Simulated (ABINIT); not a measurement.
**ABINIT run on BeO (P6_3mc, 12 atoms in the cell): self-consistent single point**

Computed with PBE, norm-conserving pseudopotentials (PseudoDojo nc-sr-05 PBE standard) (plane waves; ABINIT 10.0.3).

Input as run:

```
# BeO, PseudoDojo nc-sr-05 PBE standard
pp_dirpath "./"
pseudos "Be.upf, O.upf"
acell 3*1.0
rprim
         5.1347170447    0.0000003652    0.0000000000
        -2.5673588386    4.4467952193    0.0000000000
         0.0000000000    0.0000000000   25.1958412518
natom 12
ntypat 2
znucl 4 8
typat 1 1 1 1 1 1 2 2 2 2 2 2
xcart
         0.0000000000    0.0000000000    0.0000000000
         0.0000000000    0.0000000000   12.5979206259
         2.5673584169    1.4822653166   20.9944347231
        -0.0000002109    2.9645302680    8.3965140972
         2.5673584169    1.4822653166    4.1951075684
        -0.0000002109    2.9645302680   16.7930281943
         0.0000000000    0.0000000000   22.0362827589
         0.0000000000    0.0000000000    9.4383621329
         2.5673584169    1.4822653166   17.8348762301
        -0.0000002109    2.9645302680    5.2369556042
         2.5673584169    1.4822653166    1.0456274120
        -0.0000002109    2.9645302680   13.6435480379
ecut 1197 eV
occopt 7
tsmear 0.00499791
nband 39
kptopt 1
ngkpt 7 7 1
nshiftk 1
shiftk 0 0 0
nstep 50
tolvrs 1.0e-11
prtwf 0
prtden 0
enunit 2
```

Log, with long lists cut:

```
 Symmetries : space group P6_3 m c (#186); Bravais hP (primitive hexag.)

 -outvars: echo values of preprocessed input variables --------
            acell      1.0000000000E+00  1.0000000000E+00  1.0000000000E+00 Bohr
             ecut      4.39889425E+01 Hartree
           enunit           2
              ixc     -101130
         kptrlatt        7    0    0      0    7    0      0    0    1
          kptrlen      2.51958413E+01
            natom          12
            nband          39
            ngfft          32      32     160
             nkpt           8
            nstep          50
             nsym          12
           ntypat           2
           occopt           7
            rprim      5.1347170447E+00  3.6520000000E-07  0.0000000000E+00
                      -2.5673588386E+00  4.4467952193E+00  0.0000000000E+00
                       0.0000000000E+00  0.0000000000E+00  2.5195841252E+01
          spgroup         186
           tolvrs      1.00000000E-11
           tsmear      4.99791000E-03 Hartree
            typat      1  1  1  1  1  1  2  2  2  2  2  2
             xred      0.0000000000E+00  0.0000000000E+00  0.0000000000E+00
                       0.0000000000E+00  0.0000000000E+00  5.0000000000E-01
                       6.6666666667E-01  3.3333333333E-01  8.3325000000E-01
                       3.3333333333E-01  6.6666666667E-01  3.3325000000E-01
                       6.6666666667E-01  3.3333333333E-01  1.6650000000E-01
                       3.3333333333E-01  6.6666666667E-01  6.6650000000E-01
                       0.0000000000E+00  0.0000000000E+00  8.7460000000E-01
                       0.0000000000E+00  0.0000000000E+00  3.7460000000E-01
                       6.6666666667E-01  3.3333333333E-01  7.0785000000E-01
                       3.3333333333E-01  6.6666666667E-01  2.0785000000E-01
                       6.6666666667E-01  3.3333333333E-01  4.1500000002E-02
                       3.3333333333E-01  6.6666666667E-01  5.4150000000E-01
            znucl        4.00000    8.00000

== DATASET  1 ==================================================================

 Real(R)+Recip(G) space primitive vectors, cartesian coordinates (Bohr,Bohr^-1):
 R(1)=  5.1347170  0.0000004  0.0000000  G(1)=  0.1947527  0.1124405  0.0000000
 R(2)= -2.5673588  4.4467952  0.0000000  G(2)= -0.0000000  0.2248810  0.0000000
 R(3)=  0.0000000  0.0000000 25.1958413  G(3)=  0.0000000  0.0000000  0.0396891
 Unit cell volume ucvol=  5.7529755E+02 bohr^3
 Angles (23,13,12)=  9.00000000E+01  9.00000000E+01  1.20000000E+02 degrees

 getcut: wavevector=  0.0000  0.0000  0.0000  ngfft=  32  32 160
         ecut(hartree)=     43.989   => boxcut(ratio)=   2.08736

12 -101130 1 -1 1358                          pspcod,pspxc,lmax,lloc,mmax
     nproj     2     2     0

12 -101130 2 -1 936                           pspcod,pspxc,lmax,lloc,mmax
     nproj     2     2     1

   3.34557334E+03                                ecore*ucvol(ha*bohr**3)

_setup2: Arith. and geom. avg. npw (full set) are    8019.735    8019.714

--- !BeginCycle
solver: {iscf: 7, nstep: 50, nline: 4, wfoptalg: 0, }
tolerances: {tolvrs: 1.00E-11, }
...

     iter   Etot(hartree)      deltaE(h)  residm     vres2
 ETOT  1  -183.17128770396    -1.832E+02 1.033E-01 1.159E+03
 ETOT  2  -183.32137806260    -1.501E-01 7.851E-03 1.159E+03
 ETOT  3  -183.68550265856    -3.641E-01 5.593E-03 1.833E+00
 ETOT  4  -183.68622994873    -7.273E-04 2.790E-03 7.372E-02
 ETOT  5  -183.68623077149    -8.228E-07 1.765E-03 1.365E-02
 ETOT  6  -183.68623370419    -2.933E-06 8.851E-04 7.240E-03
   [... 4 lines left out ...]
 ETOT 11  -183.68623409100    -2.490E-11 2.892E-04 5.097E-09
 ETOT 12  -183.68623409101    -5.940E-12 2.811E-04 4.558E-10
 ETOT 13  -183.68623409100     2.501E-12 1.747E-04 7.517E-11
 ETOT 14  -183.68623409100     2.274E-12 1.527E-04 1.026E-11
 ETOT 15  -183.68623409100    -2.899E-12 8.780E-05 1.679E-12

 At SCF step   15       vres2   =  1.68E-12 < tolvrs=  1.00E-11 =>converged.

 Cartesian components of stress tensor (hartree/bohr^3)
  sigma(1 1)=  9.38292294E-05  sigma(3 2)=  0.00000000E+00
  sigma(2 2)=  9.38292296E-05  sigma(3 1)=  0.00000000E+00
  sigma(3 3)=  1.39230239E-04  sigma(2 1)= -5.15710963E-14

 ----iterations are completed or convergence reached----

 reduced coordinates (array xred) for   12 atoms
       0.000000000000      0.000000000000      0.000000000000
       0.000000000000      0.000000000000      0.500000000000
       0.666666666667      0.333333333333      0.833250000001
       0.333333333333      0.666666666667      0.333250000001
       0.666666666667      0.333333333333      0.166499999999
       0.333333333333      0.666666666667      0.666499999999
       0.000000000000      0.000000000000      0.874600000001
       0.000000000000      0.000000000000      0.374600000001
       0.666666666667      0.333333333333      0.707850000001
       0.333333333333      0.666666666667      0.207850000001
       0.666666666667      0.333333333333      0.041500000002
       0.333333333333      0.666666666667      0.541500000002
 cartesian forces (eV/Angstrom) at end:
    1      0.00000000000000    -0.00000000000000    -0.08011375645654
    2      0.00000000000000    -0.00000000000000    -0.08011375645654
    3      0.00000000000000    -0.00000000000000     0.03943516400745
    4      0.00000000000000    -0.00000000000000     0.03943516400745
    5      0.00000000000000    -0.00000000000000     0.02171574297293
    6      0.00000000000000    -0.00000000000000     0.02171574297293
    7      0.00000000000000    -0.00000000000000     0.01767801155088
    8      0.00000000000000    -0.00000000000000     0.01767801155088
    9     -0.00000000000000     0.00000000000000     0.03918969327595
   10     -0.00000000000000    -0.00000000000000     0.03918969327595
   11     -0.00000000000000     0.00000000000000    -0.03790485535068
   12      0.00000000000000    -0.00000000000000    -0.03790485535068
 frms,max,avg= 2.5527808E-02 8.0113756E-02   0.000E+00  0.000E+00  1.160E-04 e/A
 length scales=  1.000000000000  1.000000000000  1.000000000000 bohr
              =  0.529177208590  0.529177208590  0.529177208590 angstroms
 Fermi (or HOMO) energy (hartree) =   0.16305   Average Vxc (hartree)=  -0.42087
 Eigenvalues (hartree) for nkpt=   8  k points:
 kpt#   1, nband= 39, wtk=  0.02041, kpt=  0.0000  0.0000  0.0000 (reduced coord)
  -3.43094   -3.43094   -3.42942   -3.42942   -3.42883   -3.42883   -0.55537   -0.54363
  -0.54154   -0.51317   -0.51151   -0.49367   -0.09948   -0.05197   -0.04948    0.05380
   0.05538    0.08859    0.08859    0.09477    0.09477    0.09703    0.09703    0.11096
   0.11096    0.11234    0.11234    0.12005    0.12021    0.12021    0.38936    0.43115
   0.43536    0.50195    0.50853    0.54594    0.63898    0.64743    0.65077
      occupation numbers for kpt#   1
   2.00000    2.00000    2.00000    2.00000    2.00000    2.00000    2.00000    2.00000
   2.00000    2.00000    2.00000    2.00000    2.00000    2.00000    2.00000    2.00000
   2.00000    2.00000    2.00000    2.00000    2.00000    2.00000    2.00000    2.00000
   2.00000    2.00000    2.00000    2.00000    2.00000    2.00000    0.00000    0.00000
   0.00000    0.00000    0.00000    0.00000    0.00000    0.00000    0.00000
 prteigrs : prtvol=0 or 1, do not print more k-points.

 Fermi (or HOMO) energy (eV) =   4.43675   Average Vxc (eV)= -11.45248
 Eigenvalues (   eV  ) for nkpt=   8  k points:
 kpt#   1, nband= 39, wtk=  0.02041, kpt=  0.0000  0.0000  0.0000 (reduced coord)
 -93.36068  -93.36068  -93.31915  -93.31915  -93.30314  -93.30314  -15.11231  -14.79302
 -14.73616  -13.96399  -13.91898  -13.43358   -2.70700   -1.41419   -1.34652    1.46405
   1.50705    2.41068    2.41068    2.57871    2.57871    2.64033    2.64033    3.01933
   3.01933    3.05690    3.05690    3.26667    3.27106    3.27106   10.59511   11.73207
  11.84685   13.65883   13.83771   14.85568   17.38750   17.61759   17.70827
 prteigrs : prtvol=0 or 1, do not print more k-points.

--- !EnergyTerms
comment             : Components of total free energy in Hartree
kinetic             :  1.19952680754255E+02
hartree             :  3.63557212642162E+01
xc                  : -4.02199005235134E+01
Ewald energy        : -1.14284212829861E+02
psp_core            :  5.81537904383628E+00
local_psp           : -1.22110261204096E+02
non_local_psp       : -6.91956405958396E+01
internal            : -1.83686234091004E+02
'-kT*entropy'       : -1.06318782072647E-17
total_energy        : -1.83686234091004E+02
total_energy_eV     : -4.99835662564812E+03
band_energy         : -4.62331891509991E+01
...

-Cartesian components of stress tensor (GPa)         [Pressure= -3.2058E+00 GPa]
- sigma(1 1)=  2.76055077E+00  sigma(3 2)=  0.00000000E+00
- sigma(2 2)=  2.76055078E+00  sigma(3 1)=  0.00000000E+00
- sigma(3 3)=  4.09629436E+00  sigma(2 1)= -1.51727378E-09

 Calculation completed.
```

The run converged in 15 iterations.

The starting cell was generated: these elements placed on a structure prototype, without a prior relaxation; it need not be a known phase or ordering of this composition. With a pressure of about -3 GPa the cell is away from its equilibrium volume at this level.

Cost on one core of a shared machine: roughly 2 min.
